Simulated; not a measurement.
```yaml
crystal:
  lattice:
    - [4.68105, 0.00000, 0.00000]
    - [-2.34052, 4.05391, 0.00000]
    - [0.00000, 0.00000, 22.98619]
  atoms:
    - { symbol: Cd, position: [0.00000, 0.00000, 0.99957] }
    - { symbol: Te, position: [0.00000, 0.00000, 0.12446] }
    - { symbol: Cd, position: [0.33333, 0.66667, 0.16598] }
    - { symbol: Te, position: [0.33333, 0.66667, 0.29073] }
    - { symbol: Cd, position: [0.66667, 0.33333, 0.33219] }
    - { symbol: Te, position: [0.66667, 0.33333, 0.45697] }
    - { symbol: Cd, position: [0.00000, 0.00000, 0.49833] }
    - { symbol: Te, position: [0.00000, 0.00000, 0.62308] }
    - { symbol: Hg, position: [0.33333, 0.66667, 0.66538] }
    - { symbol: Te, position: [0.33333, 0.66667, 0.79040] }
    - { symbol: Hg, position: [0.66667, 0.33333, 0.83279] }
    - { symbol: Te, position: [0.66667, 0.33333, 0.95818] }
```

The numbers are results of PBE (plane waves to 420 eV, PAW), not measurements. Scalar-relativistic, without spin–orbit coupling; with elements this heavy it can move edges by tenths of an eV. Its k-point mesh 9×9×2, Fermi–Dirac width 0.01 eV.

### Question
This cell holds two materials in layers. Name them, and give its gap.

### Answer
A (111) superlattice of 4 double layers of CdTe and 2 of HgTe (both in the zinc blende type), in-plane lattice that of CdTe; the cell holds Cd4Te6Hg2.
The strain of bulk HgTe held on this lattice, in plane and along the normal comes out as -0.46 %, then +0.35 %. The PBE gap of the superlattice over the mesh and listed points off it comes out as under 0.05 eV.
